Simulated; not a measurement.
# Band edges of zincblende AlP (F-43m) under biaxial stress in the (111) plane

Cell and atoms are relaxed with PBEsol to each stress (compression positive); bands and masses by PBE with spin-orbit coupling, rigid bands (plane waves, PAW). Strains are changes of length against the unloaded cell.

AlP has the cubic space group F-43m (No. 216), the zinc blende structure, Pearson symbol cF8. Cell: a = b = c = 5.470 Å, α = β = γ = 90.00°. Al on 4a sees 4 P at 2.369 Å (tetrahedral). P on 4c is surrounded by 4 Al at 2.369 Å (tetrahedral). (Neighbours: up to the widest gap in distance over summed covalent radii, below 1.35, at either atom; cation-cation and far metal-metal contacts left out.)
(The calculation used a cell of 2 atoms; values per cell refer to that cell.)

```tsv
stress (GPa)	strain [111] (%)	strain [1−10] (%)	gap (eV)	mean mₑ*
-5.60	-1.76	3.30	1.381	0.35
-2.80	-0.86	1.57	1.492	0.35
-1.40	-0.42	0.76	1.541	0.35
0	0	0	1.573	0.34
1.40	0.42	-0.73	1.516	0.34
2.80	0.84	-1.44	1.448	0.34
4.20	1.25	-2.13	1.372	0.33
```

[111] is the normal of the loaded plane; [11−2] strains as [1−10]. Masses are conductivity masses at 300 K in electron masses, harmonic means over x, y and z.

Q: From the two loads next to zero, find the biaxial modulus and the ratio of out-of-plane to in-plane strain.

A: Between -1.40 and 1.40 GPa the strain along [1−10] changes by -1.49 % and that along [111] by 0.84 %. The modulus is 2.80/0.0149 = 188 GPa and the ratio of the strains -0.56 (PBEsol, atoms relaxed).

Q: Is the response still linear at the largest tension?

A: The modulus predicts 2.98 % at -5.60 GPa; the table has 3.30 %, so the crystal is softer there.

Q: How fast does the gap move on either side of zero load?

A: Under tension, (1.492 − 1.573) eV over -2.80 GPa = 29 meV/GPa, or about -5.2 eV per unit strain; under compression, (1.516 − 1.573) eV over 1.40 GPa = -41 meV/GPa, or about 7.8 eV per unit strain. The two slopes part by 70 meV/GPa; gaps are resolved to about 0.01 eV, which allows 11 meV/GPa, so they differ, even in sign: the gap has a turning point near zero load.

Masses are those of dilute carriers in rigid bands with one relaxation time, without polarons. Third decimals of gaps are kept for the arithmetic. Every relaxation keeps the zincblende phase (space group R3m under this load), so a transition, a distortion that breaks the symmetry or fracture can't show.
